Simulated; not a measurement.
# Zone-centre phonon calculation of Cs2GaAgBr6 (Fm-3m, 10 atoms in the cell) at several settings

```
CELL_PARAMETERS angstrom
      0.00000     5.49383     5.49383
      5.49383     0.00000     5.49383
      5.49383     5.49383     0.00000
ATOMIC_POSITIONS crystal
  Cs 0.75000 0.75000 0.75000
  Cs 0.25000 0.25000 0.25000
  Ga 0.00000 0.00000 0.00000
  Ag 0.50000 0.50000 0.50000
  Br 0.76259 0.23741 0.23741
  Br 0.23741 0.76259 0.76259
  Br 0.23741 0.76259 0.23741
  Br 0.76259 0.23741 0.76259
  Br 0.23741 0.23741 0.76259
  Br 0.76259 0.76259 0.23741
```

Base: LDA (PW92), default PAW files made with PBE. Its settings: kpoints.mp_grid.grid = 3 3 3; hamiltonian.xc = lda; hamiltonian.pseudopotentials = {kind: paw} (the program's default PAW files); scf.occupations.method = gaussian; scf.occupations.width = 0.272 eV. Starting volume 33.16 Å³ per atom.

Each line gives the change from the base single point and the result:

- phonons.method: default → dfpt: zone-centre frequencies (cm⁻¹; negative means imaginary) -51, -51, 0, 0, 0, 18, 18, 18, 26, 26, 26, 34, 34, 34, 36, 36, 36, 54, 54, 54, 77, 77, 77, 99, 99, 99, 132, 132, 132, 138.
- kpoints.mp_grid.grid: 3 3 3 → 1 1 1; phonons.method: default → dfpt: zone-centre frequencies (cm⁻¹; negative means imaginary) -261, -261, -108, -108, -108, -82, -80, -80, -80, -60, -60, -60, -44, -44, -44, -42, -42, -42, -24, -24, -24, 0, 0, 0, 25, 25, 25, 109, 109, 109.

The starting cell comes from a database of computed structures (which also holds hypothetical and non-ambient phases and stackings), without a prior relaxation at this level. In the base run, with a pressure of about -3 GPa the cell is away from its equilibrium volume at this level. The run gives no clean gap (levels at the Fermi energy touch, overlap or are partly filled at this smearing), which alone does not show that the compound is a metal.

A single k-point is far too coarse for this cell, so the many imaginary modes of the 1 1 1 mesh are no evidence of instability. No mesh denser than 3 3 3 was run, and with partly filled levels at the Fermi energy the imaginary pair at -51 cm⁻¹ may also depend on mesh and smearing.

Frequencies and response belong to this unrelaxed cell, and polar modes hold no LO-TO splitting.

Keys are those of the program.
